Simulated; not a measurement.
Band gap (eV)

Cell A: AlSb (zinc blende, F-43m), 2 atoms in the cell, k-point mesh 10×10×10 on the run's own vectors. Conventional cell: a = 6.2257 Å, b = 6.2257 Å, c = 6.2257 Å, α = 90.00°, β = 90.00°, γ = 90.00°.

Cell B: AlAs (zinc blende, F-43m), 2 atoms in the cell, k-point mesh 10×10×10 on the run's own vectors. Conventional cell: a = 5.7277 Å, b = 5.7277 Å, c = 5.7277 Å, α = 90.00°, β = 90.00°, γ = 90.00°.

Computed with an electronic-structure code (plane waves, PAW), its PAW set soft_1, cutoff 420 eV, 500 eV for r2SCAN. The structures are at rest with PBE; other levels are single points on them. HSE06 runs on coarser k-point meshes, which give the PBE gaps of the finer ones within 0.03 eV. Neutral cells; Fermi-Dirac smearing of at most 0.05 eV in the solids, energies taken to zero width. The lattices are those relaxed with PBE, so at other levels the solids can be strained, which adds to the spread. The runs are scalar-relativistic, without spin-orbit coupling. A dispersion term ran beside these levels; it doesn't touch the electrons. Gaps are highest filled to lowest empty Kohn-Sham level on the run's k-point mesh, states of defects and surfaces included; edges off the mesh make the true gap smaller, and under 0.08 eV counts as none; a gap is called direct where the least direct separation is within 0.02 eV of it.

```tsv
system	PBE	r2SCAN	HSE06
A	1.24 (indirect)	1.55 (indirect)	1.84
B	1.50 (indirect)	1.85 (indirect)	?
```

**Question.** Some entries are withheld; supply them.

**Answer.** 
- B, HSE06: 2.14

The program is a quantum-chemistry and plane-wave code.
